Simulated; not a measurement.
Adsorption energy and surface dipole of N on the 1x1 (0001) surface of hcp Ti, one in a 2x2 cell, started at the site 'hollow Ti-Ti-Ti over Ti at depth 2.2 Å', worked from the runs' numbers; total energies count from the potentials' own zero.

Level of theory: PBE (plane waves to 420 eV, PAW).

Set-up: 17 atoms, 6.8 Å thick at the start under the adsorbate (thin: gaps and levels are the slab's own); mesh 6x6x1; 0.1 eV smearing; dipole correction on; 8 atoms held, the rest relaxed; held to the start's symmetry, so lower structures may exist; no spin, no spin-orbit, no U, no dispersion correction. At the end it is bonded to 3 Ti. In PBE this state lies 0.08 eV over the lowest of the starts that converged ('hollow Ti-Ti-Ti').

```tsv
quantity	value
slab with the adsorbate	-40374.091 eV
clean slab, same cell and mesh	-39987.326 eV
reference, ½ N2(g)	-384.013 eV
area of the cell	29.91 Å²
change of the step from the bottom to the top vacuum level	0.122 eV
```

Question: What is the adsorption energy against this reference?

Answer: E(slab + adsorbate) − E(slab) − E(reference) = -2.75 eV, so in this state the adsorbate is more stable than in the reference, at a coverage of 3.34 a nm².

Question: What dipole does adsorption add to the slab along the outward normal (Helmholtz relation, ε₀ = 0.005526 e/(V·Å))?

Answer: p = −ε₀·A·ΔV = -0.020 e·Å = -0.10 D; its negative end points to the vacuum, which raises the vacuum level.
